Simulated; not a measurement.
A structure of GaN-ML on GaN-ML (facing atoms over hollows or bridges; GaN-ML a predicted or substrate-bound sheet, here free) off equilibrium:

```yaml
crystal:
  lattice:
    - [3.20705, 0.00000, 0.00000]
    - [-1.60352, 2.77738, 0.00000]
    - [0.00000, 0.00000, 21.55000]
  atoms:
    - { symbol: Ga, position: [0.33333, 0.66667, 0.41763] }
    - { symbol: N, position: [0.66666, 0.33333, 0.41763] }
    - { symbol: Ga, position: [0.16667, 0.33333, 0.58237] }
    - { symbol: N, position: [0.83333, 0.66667, 0.58237] }
```

All values below come from PBE+D3(BJ) (plane waves to 420 eV, PAW). Spin–orbit coupling is left out. Its k-point mesh 12×12×1, Fermi–Dirac width 0.01 eV. A dipole correction is on.

Q: What forces act on the atoms (eV/Å, in the order given)?

A: 
```tsv
atom	Fx	Fy	Fz
Ga1	0.000	0.040	0.035
N2	0.000	-0.076	-0.065
Ga3	0.000	-0.040	-0.035
N4	0.000	0.076	0.065
```
